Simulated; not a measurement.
For CsCl-type RbCl (model structure), LDA (plane waves, PAW) gives:

| Property | Value |
|---|---|
| lattice constant a | 3.786 Å |
| enthalpy of formation | -2.116 eV/atom |

Q: What does PBEsol (plane waves, PAW) give for the same quantities?

A: 
- lattice constant a: 3.887 Å (rises by 2.7 %)
- formation enthalpy: -1.955 eV/atom (moves by +0.161 eV/atom)

Changes are worked out from the printed values.

Unless a cell is named, each level is at its own relaxed cell (LDA 27.13, PBEsol 29.37 Å³/atom).

The program's density-functional and Hartree–Fock values are scalar-relativistic unless marked +SOC, with PAW data made under PBE.

A model structure was made by putting elements into a prototype or built by hand; it is no filed structure, need not be a known phase, and can be a saddle point held by its symmetry.
